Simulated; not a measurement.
Results of HSE06 (plane waves, PAW) for Hg2SeS (P-4m2, No. 115, 4 atoms in the cell; start mp-1223907).

Run with plane-wave cutoff 460 eV, 6×6×4 k mesh (along the axes of the cell as run), Fermi–Dirac smearing 0.01 eV, scalar-relativistic PAW data made under PBE.

Cell (relaxed with PBEsol):

Space group P-4m2 (No. 115); a = b = 4.2446 Å, c = 6.0060 Å, α = β = γ = 90.00°

```csv
atom,site,symmetry,x,y,z
Hg,2g,2mm.,0.0000,0.5000,0.2374
Se,1d,-4m2,0.0000,0.0000,0.5000
S,1b,-4m2,0.5000,0.5000,0.0000
```

Question: Estimate the band gap that the calculation returns.

Answer: 
- band gap = 0.06 eV (on the SCF k mesh)

Note: cell and atoms aren't relaxed at this level (pressure 1.3 GPa).

Spin–orbit coupling is not included; it can close the smallest gap of 0.06 eV.

Computed values are for the static lattice.

Cost on a shared machine: roughly 2.7 core-minutes.

A start named mp-… is a Materials Project structure, which need not be a measured phase.
